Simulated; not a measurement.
The reference is HgS in the zinc blende structure (space group F-43m, No. 216; a = 5.9916 Å). Axes: x, y, z lie along the cube axes.

Computed with PBE, PAW, 420 eV (spin-orbit coupling left out).

Strains are applied to the cell and any free atomic positions relax.

One change was made to it. Results:

```tsv
quantity	base	after
pressure (mean of the normal stresses, compression positive)	0.0 GPa	1.1 GPa
energy relative to the base (free energy F)	0 meV/atom	+2.1 meV/atom
```

### Question
Which of these changes matches the shifts?
A. uniaxial strain ε_zz = −2.00 %
B. uniaxial strain ε_zz = −3.00 %
C. uniaxial strain ε_zz = −1.00 %

### Answer
A, uniaxial strain ε_zz = −2.00 %. For comparison, the energy relative to the base in the other runs: uniaxial strain ε_zz = −3.00 % gives +4.8 meV/atom; uniaxial strain ε_zz = −1.00 % gives +0.5 meV/atom.

Whether these cells are dynamically stable was not tested. The final runs are not spin-polarised.
